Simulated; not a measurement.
Start of a relaxation of Pt (face-centred cubic start, 16-atom cell) (held in this type by symmetry, stable or not):

```
CELL_PARAMETERS angstrom
      3.94315     3.94315     3.94315
      3.94315    -3.94315     3.94315
      3.94315    -3.94315    -3.94315
ATOMIC_POSITIONS crystal
  Pt 0.00000 0.75000 0.75000
  Pt 0.25000 0.00000 0.75000
  Pt 0.00000 0.50000 0.50000
  Pt 0.50000 0.25000 0.75000
  Pt 0.25000 0.75000 0.50000
  Pt 0.75000 0.50000 0.75000
  Pt 0.00000 0.25000 0.25000
  Pt 0.50000 0.00000 0.50000
  Pt 0.25000 0.50000 0.25000
  Pt 0.75000 0.25000 0.50000
  Pt 0.50000 0.75000 0.25000
  Pt 0.00000 0.00000 0.00000
  Pt 0.25000 0.25000 0.00000
  Pt 0.75000 0.00000 0.25000
  Pt 0.50000 0.50000 0.00000
  Pt 0.75000 0.75000 0.00000
```

These are PBE (plane waves to 420 eV, PAW) values and carry that method's errors. Scalar-relativistic, without spin–orbit coupling. Its k-point mesh 6×6×6, Fermi–Dirac width 0.05 eV.

Held fixed: nothing of the cell; free forces relaxed under 0.03 eV/Å.

### Question
What does it relax into, and how much energy is released?

### Answer
The energy falls by 0.086 eV, and the end has space group Fm-3m, which the start had and the run cannot lower.

```
CELL_PARAMETERS angstrom
      3.97065     3.97065     3.97065
      3.97065    -3.97065     3.97065
      3.97065    -3.97065    -3.97065
ATOMIC_POSITIONS crystal
  Pt 0.00000 0.75000 0.75000
  Pt 0.25000 0.00000 0.75000
  Pt 0.00000 0.50000 0.50000
  Pt 0.50000 0.25000 0.75000
  Pt 0.25000 0.75000 0.50000
  Pt 0.75000 0.50000 0.75000
  Pt 0.00000 0.25000 0.25000
  Pt 0.50000 0.00000 0.50000
  Pt 0.25000 0.50000 0.25000
  Pt 0.75000 0.25000 0.50000
  Pt 0.50000 0.75000 0.25000
  Pt 0.00000 0.00000 0.00000
  Pt 0.25000 0.25000 0.00000
  Pt 0.75000 0.00000 0.25000
  Pt 0.50000 0.50000 0.00000
  Pt 0.75000 0.75000 0.00000
```
